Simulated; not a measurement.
We look at the energy of configuration A over configuration B. The value is E(A) − E(B).

Cell A: a sheet of composition Y2C on the in-plane vectors of Y (hcp, P6₃/mmc) (0001), but not a cut of that crystal, 3 atoms, hexagonal cell of 3.65 Å (11.6 Å²), symmetry P-6m2, 2.9 Å thick under 16 Å of vacuum, so it may be strained; planes from bottom to top: Y | C | Y; foreign atoms: C bound to 6 Y at 2.56 Å; a model cell; spin state with PBE: run without spin, k-point mesh 15×15×1.
```xyz
3
Lattice="3.6525 0.0000 0.0000 -1.8262 3.1632 0.0000 0.0000 0.0000 18.8850" Properties=species:S:1:pos:R:3 pbc="T T T"
Y      0.0000     2.1088    10.8925
C      0.0000     0.0000     9.4425
Y      0.0000     2.1088     7.9925
```

Cell B: a sheet of composition Y2C laid out as a (0001) plane of Y (hcp, P6₃/mmc), 3 atoms, hexagonal cell of 3.65 Å (11.6 Å²), symmetry P-3m1, 2.6 Å thick under 16 Å of vacuum, in-plane vectors held at the crystal's; planes from bottom to top: Y | C | Y; added, foreign or displaced atoms, within the planes: C bound to 6 Y at 2.48 Å; a model cell; spin state with PBE: run without spin, k-point mesh 15×15×1.
```xyz
3
Lattice="3.6525 0.0000 0.0000 -1.8262 3.1632 0.0000 0.0000 0.0000 18.8850" Properties=species:S:1:pos:R:3 pbc="T T T"
Y      0.0000     2.1088    10.7561
C      0.0000     0.0000     9.4425
Y      1.8262     1.0544     8.1290
```

Plane-wave PAW calculations with the program, its default PAW set, cutoff 420 eV, 500 eV for r2SCAN. The structures are at rest with PBE, within the held lattices; other levels are single points on them. Neutral cells; Fermi-Dirac smearing of at most 0.10 eV in the solids, energies taken to zero width. The lattices are those relaxed with PBE or held as stated, so at other levels the solids can be strained, which adds to the spread. A dispersion term (D3(BJ), or D4 for r2SCAN) was computed beside these levels and is taken off wherever the name lacks it. Nuclei at rest; no vibrational terms. No correction for cell size. Cell A has symmetry P-6m2 and got no random move, so less symmetric positions, which may lie lower, weren't tried. Cell B has symmetry P-3m1 and got no random move, so less symmetric positions, which may lie lower, weren't tried.

What is the computed value (PBE)?

1.30 eV for A less B, so B lies lower.

What do the other levels give, and how wide is the spread?


```csv
Method,value (eV),less PBE
r2SCAN,1.30,0.00
```

The levels span only 0.00 eV, too little to tell them apart.
